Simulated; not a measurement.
## A computed series for ZnCu2SnS4: response to strain

Take ZnCu2SnS4 (space group I-4, No. 82) as the base.

```yaml
crystal:
  lattice:
    - [-2.73414, 2.73414, 5.46751]
    - [2.73414, -2.73414, 5.46751]
    - [2.73414, 2.73414, -5.46751]
  atoms:
    - { symbol: Cu, position: [0.00000, 0.00000, 0.00000] }
    - { symbol: Cu, position: [0.75000, 0.25000, 0.50000] }
    - { symbol: Zn, position: [0.25000, 0.75000, 0.50000] }
    - { symbol: Sn, position: [0.50000, 0.50000, 0.00000] }
    - { symbol: S, position: [0.37106, 0.89568, 0.00795] }
    - { symbol: S, position: [0.10432, 0.11226, 0.47538] }
    - { symbol: S, position: [0.88774, 0.36311, 0.99205] }
    - { symbol: S, position: [0.63689, 0.62894, 0.52462] }
```

Cartesian axes are those of the cell as printed.

Strains are applied to the cell and any free atomic positions relax; under biaxial strain the out-of-plane vector relaxes too.

All numbers come from PBE (PAW, no spin-orbit coupling).

Notes on the quantities. energy relative to the base: free energy F; pressure: mean of the normal stresses, compression positive.

| case | energy relative to the base | volume per atom | pressure |
|---|---|---|---|
| base | 0 meV/atom | 20.44 Å³ | 0.0 GPa |
| biaxial strain +0.75 %, plane normal [001], relaxed out of plane | +0.6 meV/atom | 20.56 Å³ | -0.4 GPa |
| biaxial strain +1.50 %, plane normal [001], relaxed out of plane | +2.3 meV/atom | 20.67 Å³ | -0.8 GPa |
| biaxial strain +2.25 %, plane normal [001], relaxed out of plane | ___ | ___ | ___ |

Task: What belongs in the blanks?

Result: 
- biaxial strain +2.25 %, plane normal [001], relaxed out of plane, energy relative to the base: +5.0 meV/atom
- biaxial strain +2.25 %, plane normal [001], relaxed out of plane, volume per atom: 20.78 Å³
- biaxial strain +2.25 %, plane normal [001], relaxed out of plane, pressure: -1.1 GPa

Stability against distortions was not tested. The final runs are not spin-polarised.
